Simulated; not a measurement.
Take CdSe in the zinc blende structure (space group F-43m, No. 216; a = 6.196 Å) as the base. Axes: x, y, z lie along the cube axes.

Method: PBE, without spin-orbit coupling.

For the base:

The electron mass is 0.052 mₑ (at Γ), the band gap comes out as 0.49 eV and the valence-band top at Γ comes out as 0.00, 0.00, 0.00 eV.

Modification: tensile biaxial strain of 2.50 % in the plane normal to [001], as in epitaxy on a mismatched substrate; the out-of-plane cell vector and the atoms relax.

Problem. Predict the new electron mass, band gap, out-of-plane strain, hole mass and valence-band top at Γ.

Solution. The electron mass goes from 0.052 mₑ (at Γ) to 0.041 mₑ out of plane, 0.053 mₑ in plane (at Γ); the band gap decreases by 0.14 eV (0.49 eV → 0.35 eV); the out-of-plane strain is -3.56 %; the hole mass amounts to 0.042 mₑ out of plane, 0.72 mₑ in plane (at Γ); the valence-band top at Γ (three highest levels, from the VBM) changes from 0.00, 0.00, 0.00 eV to 0.00, -0.16, -0.16 eV.

Effective masses come from finite differences of ±0.01 Å⁻¹. Whether these cells are dynamically stable was not tested.
